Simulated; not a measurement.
Start of a relaxation of Pt 2H with hex-E stacking, 9 layers (in a parent form that need not be the stable one):

```xyz
9
Lattice="2.7610 0.0000 0.0000 -1.3805 2.3911 0.0000 0.0000 0.0000 21.4763" Properties=species:S:1:pos:R:3 pbc="T T T"
Pt     0.0000     0.0000     0.0000
Pt     0.0000     1.5940     2.3863
Pt     0.0000     0.0000     4.7725
Pt     0.0000     1.5940     7.1588
Pt     0.0000     0.0000     9.5450
Pt     0.0000     1.5940    11.9313
Pt     0.0000     0.0000    14.3175
Pt     0.0000     1.5940    16.7038
Pt     0.0000     3.1881    19.0901
```

Level of theory: PBE (plane waves to 420 eV, PAW). Scalar-relativistic, without spin–orbit coupling. Its k-point mesh 21×21×3, Fermi–Dirac width 0.05 eV.

Held fixed: cell quantities a, b, gamma; free forces relaxed under 0.01 eV/Å.

What does it relax into, and how much energy is released?

The energy falls by 0.017 eV, and the end has space group P-3m1, which the start had and the run cannot lower.

```xyz
9
Lattice="2.7610 0.0000 0.0000 -1.3805 2.3911 0.0000 0.0000 0.0000 21.3261" Properties=species:S:1:pos:R:3 pbc="T T T"
Pt     0.0000     0.0000    -0.0347
Pt     0.0000     1.5941     2.3274
Pt     0.0000     0.0000     4.7135
Pt     0.0000     1.5941     7.0999
Pt     0.0000     0.0000     9.4871
Pt     0.0000     1.5941    11.8735
Pt     0.0000     0.0000    14.2596
Pt     0.0000     1.5941    16.6217
Pt     0.0000     3.1881    18.9566
```
